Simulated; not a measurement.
Unnamed-code run on GaFe3 (P6_3/mmc, 8 atoms in the cell): self-consistent single point.

Computed with PBEsol, PAW files made with PBE (plane waves; the unnamed code).

The change in words: opposed starting moments (0 0 4 4 -4 4 -4 -4 μB). Reference geometry:
```
GaFe3
1.0
    5.16369     0.00000     0.00000
   -2.58184     4.47189     0.00000
    0.00000     0.00000     4.21834
Ga Fe
2 6
Direct
  0.33333   0.66667   0.75000
  0.66667   0.33333   0.25000
  0.84029   0.15971   0.75000
  0.15971   0.84029   0.25000
  0.68058   0.84029   0.25000
  0.31942   0.15971   0.75000
  0.84029   0.68058   0.75000
  0.15971   0.31942   0.25000
```
Moments meant for the start (each program seeds them in its own way; μB, in the order of the atoms Ga Ga Fe Fe Fe Fe Fe Fe): 0.0 0.0 4.0 4.0 4.0 4.0 4.0 4.0.

Reference input (self-consistent single point, DFT, PBEsol, plane waves, PAW files made with PBE): kpoints.mp_grid.grid = 5 5 6; hamiltonian.xc = pbesol; hamiltonian.pseudopotentials = {kind: paw} (the program's default PAW files); magnetization.spin_polarized = true; scf.occupations.method = cold; scf.occupations.width = 0.1 eV. This run's input differs from it in these lines:

Unnamed-code input:
```diff
@@ -10,6 +10,6 @@
     - { symbol: Fe, position: [0.159710, 0.840290, 0.250000], spin: 4.0 }
-    - { symbol: Fe, position: [0.680580, 0.840290, 0.250000], spin: 4.0 }
+    - { symbol: Fe, position: [0.680580, 0.840290, 0.250000], spin: -4.0 }
     - { symbol: Fe, position: [0.319420, 0.159710, 0.750000], spin: 4.0 }
-    - { symbol: Fe, position: [0.840290, 0.680580, 0.750000], spin: 4.0 }
-    - { symbol: Fe, position: [0.159710, 0.319420, 0.250000], spin: 4.0 }
+    - { symbol: Fe, position: [0.840290, 0.680580, 0.750000], spin: -4.0 }
+    - { symbol: Fe, position: [0.159710, 0.319420, 0.250000], spin: -4.0 }
 kpoints:
```

The program printed (abridged):

```
SCF iter   1: F=—  HF=-34181.959267 eV  |F-HF|=—  |Δ(HF+E_count)|=         —  Δρ=1.60e-1 (↑1.60e-1 ↓1.60e-1)  dr2=7.78e0  dr2_m=2.05e1  M=0.000 μB ∫|m|=13.443 μB  β_m=0.30  ethr=3.10e-3  ⟨swp⟩=4.9  Hψ=31355  notcnv=0  defer=504
Mixer restart at iter 1: flushing history
all-band conjugate gradients solve this SCF's bands
preconditioner: auto → Kerker (q_TF=auto, 2.833 Å⁻¹)
   [... lines left out ...]
SCF iter  32: F=—  HF=-34179.150125 eV  |F-HF|=—  |Δ(HF+E_count)|=  5.68e-10  S|Δr|=    0.00e0  Δρ=1.03e-5 (↑1.03e-5 ↓3.51e-6)  dr2=2.06e-7  dr2_m=1.43e-8  M=0.000 μB ∫|m|=12.026 μB  β_m=0.50  ethr=2.11e-10  ⟨swp⟩=1.1  Hψ=7492  notcnv=0  defer=1702
SCF iter  33: F=-34179.150125 eV  HF=-34179.150125 eV  |F-HF|=8.86e-8  |Δ(HF+E_count)|=   3.23e-9  S|Δr|=    0.00e0  Δρ=6.46e-6 (↑3.42e-6 ↓6.46e-6)  dr2=9.22e-8  dr2_m=7.35e-9  M=0.000 μB ∫|m|=12.026 μB  ethr=8.20e-11  ⟨swp⟩=7.8  Hψ=42417  notcnv=0
SCF 1 converged in 33 iterations: F = -34179.150125 eV  dr2 = 9.22e-8
Stability not checked (fill_not_monotonic)
Magnetization: 0.0004 μB (61.0002 up, 60.9998 down)
Absolute magnetization: 12.0359 μB (∫|ρ↑−ρ↓|, with the PAW one-centre terms)
Spin contamination: 5.1208 ħ² per cell (⟨S²⟩ above its minimum at these occupations)
Per-site moments (μB) at R_I (Å): [(-0.0009787434813670636, 1.0653191867495615), (0.00097767129490331, 1.0653191867495613), (1.8984693079726918, 1.0205575007512502), (1.9993584870280876, 1.02055750075125), (-1.814367475541467, 1.02055750075125), [...]
Free energy (F): -34179.150125 eV
Internal energy: -34179.141881 eV  (E = F + TS)
   [... lines left out ...]
Fermi energy:    16.837245 eV
   [... lines left out ...]
  atom   8  Fe    -0.22797386     0.30790410     0.00000000
--- Stress (GPa, compression-positive) ---
      -10.829622      -1.286560       0.000000
       -1.286564      -9.343446       0.000000
        0.000000       0.000000     -13.580455
  P = ⅓ Tr σ = -11.2512 GPa (-112.512 kbar)
  The stress holds the Pulay correction. Without it, at fixed plane waves, as pw.x and ABINIT print it: P = -11.3739 GPa
```

The run converged in 33 iterations. Against the reference run the free energy goes up by 162 meV/atom, the pressure goes from -8.04 to -11.25 GPa, the largest force goes from 0.045 to 0.676 eV/Å and the size of the net moment goes from 1.69 to 0.00 μB/atom.

The starting cell comes from a database of computed structures (which also holds hypothetical and non-ambient phases and stackings), without a prior relaxation at this level. The magnetic order is the one reached from the typed start; others were not searched systematically. With a pressure of about -11 GPa the cell is away from its equilibrium volume at this level. The unnamed code's pressure includes its estimate of the finite-basis (Pulay) stress.

Cost on one core of a shared machine: roughly 2 min.
